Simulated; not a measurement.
**Band gap of MgO (Pm-3n, No. 223, 12 atoms in the cell; start mp-1101930; another space group than a measured phase of this formula) at several levels of theory**

No measured value is used here.

```csv
level (code),value (eV)
LDA,2.79 (direct)
PBEsol,2.84 (direct)
r²SCAN,3.38 (direct)
HSE06,4.49 (direct)
G0W0@PBEsol,5.55 ± 0.008 (direct)
```

Computed values are for a static lattice.  A ± on a computed value is a rough bar: the spread of its extrapolation, a floor set from checks against published values, or a statistical error. Values are at the PBEsol cell. Cutoffs and k meshes differ between the levels. The program's density-functional and Hartree–Fock values are scalar-relativistic unless marked +SOC, with PAW data made under PBE.

A start named mp-… is a Materials Project structure, which need not be a measured phase.

The program is an electronic-structure code.
